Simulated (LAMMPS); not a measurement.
MD of ZnS (zinc blende) at zero pressure, 4096 atoms, as a liquid; each row is its own run.

All values are model results, not measurements: classical MD, pair style sw, file CdTeZnSeHgS0.sw, run in LAMMPS.

```csv
T (K),D(S) (cm²/s)
1600,9.60e-6
1800,2.94e-5
2000,5.40e-5
2200,7.87e-5
2800,0.000179
3200,0.000281
```

Problem. Fit an Arrhenius law, ln y = a + b / x, to these rows (x is the first column, y the second) and predict the run at x = 2500.

Solution. Least squares gives a = -4.8806 and b = -10260. The slope times kB gives an activation energy of 0.88 eV. At x = 2500 the fit predicts 0.000125 cm²/s. The run itself gave (1.32 ± 0.03) × 10^-4 cm²/s, so the fit is 5.3 % low.

Caution (row 1600): enthalpy drifts during the constant-pressure average: a transition or slow ageing; fluctuation values are void.

Caution: at ambient pressure real ZnS sublimes or decomposes before or as it melts, so this liquid is the model's.

Caution (rows 1600; 1800; 2000): this liquid lies under the melting point of about 2210 K that CdTeZnSeHgS0.sw gives, so it is undercooled.

Errors of D are the spread over four groups of atoms in one short run; a floor of about 5 %, a picked value, is safer.
